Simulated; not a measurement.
## OH on the 1x1 (10-10) surface of wurtzite ZnO (cut with top plane O + Zn), one in a 1x1 cell, started at the site 'bridge Zn-Zn (span 3.3 Å)'

Host crystal: wurtzite ZnO, with a band gap (PBE, scalar-relativistic without spin-orbit coupling).

All values below come from PBE (plane waves to 420 eV, PAW).

Model: 18-atom slab, 9.4 Å thick at the start under the adsorbate (thin: gaps and levels are the slab's own), 6x4x1 mesh, Fermi-Dirac 0.01 eV, dipole correction, 8 atoms held, the rest relaxed; no symmetry held; spin-polarised, ending with about 0.6 μB a cell, a value that depends on the mesh; orders that need a larger cell were not tried, no spin-orbit, no U, no dispersion correction. The slab shows no gap over 0.04 eV on its mesh. At the end it is bonded to 2 Zn (periodic images of one atom; the table lists each atom of the cell once, at its nearest image). In PBE it is, or lies within 0.03 eV of, the lowest of the starts that converged.

```
Quantity                                                                                                                Result
--------------------------------------------------------------------------------------  --------------------------------------
adsorption energy against H2O(g) − ½ H2(g)                                                                             1.57 eV
work function of the top face                                                                                          5.72 eV
change of the step from the bottom to the top vacuum level, against the clean slab                                   -0.058 eV
energy released by relaxation                                                                                          3.06 eV
height of the binding atom over the mean of the host atoms within 0.3 Å of the top one                                 1.213 Å
nearest host atoms of the binding atom                                                  Zn at 2.00 Å, O at 2.57 Å, O at 3.04 Å
largest move of a host atom                                                                                             0.66 Å
cost                                                                                              1263 core-seconds (rough)
```

A negative adsorption energy means that the adsorbate is more stable on the surface than in its reference.
